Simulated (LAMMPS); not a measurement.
Atomistic model of a symmetric tilt boundary about [1-10] in Au (fcc), boundary plane (772) of one grain on (-7-72) of the other.

All values are model results, not measurements: classical force field (static), pair style eam, the elements' _u3.eam files (universal-3 set of Foiles, Baskes and Daw); code LAMMPS.

| Property | Value |
|---|---|
| boundary energy (lowest found) | 0.556 J/m² |
| excess volume | 0.17 Å |
| Σ | 51 |
| rotation about the axis | 157.2 ° |
| disorientation (full cubic symmetry) | 22.84 ° |
| largest excess energy of an atom | 0.17 eV |
| lattice constant at 0 K | 4.080 Å |
| strongest segregation energy of Cu (against a site inside a grain; negative favours the boundary) | -0.24 eV |
| share of the 60 sites nearest the boundary that bind Cu by over 0.05 eV | 53 % |
| cost | very roughly 60 core-seconds |

Potential: the _u3.eam files of the LAMMPS distribution; the Cu file's header cites Foiles et al, Phys Rev B, 33, 7983 (1986).
